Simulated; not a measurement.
Relaxation of the outer planes of the (010) surface of C49 TiSi2 in its 1x1 cell (cut with top plane 2 Si, bottom plane 2 Si), outermost plane spacing 1.99 Å in the ideal cut (one of several cuts of this face), with 2 Si a cell over the bulk's ratio.

The numbers are results of PBE (plane waves to 420 eV, PAW), not measurements.

Slab: 14 atoms, Si10Ti4, 13.6 Å thick at the start; k 11x11x1, smearing 0.1 eV, dipole-corrected; all atoms relaxed; symmetry of the start imposed; no spin, no spin-orbit, no U.

```json
[
 {"plane": "1", "atoms": "2 Si", "bulk spacing to the next (Å)": "1.991", "relaxed spacing (Å)": "?", "change (%)": "?", "rumpling (Å)": "0.07"},
 {"plane": "2", "atoms": "Ti", "bulk spacing to the next (Å)": "0.595", "relaxed spacing (Å)": "0.433", "change (%)": "-27.3", "rumpling (Å)": "0.00"}
]
```

### Question
Some entries are withheld; supply them.

### Answer

- 1, relaxed spacing (Å): 2.124
- 1, change (%): 6.7
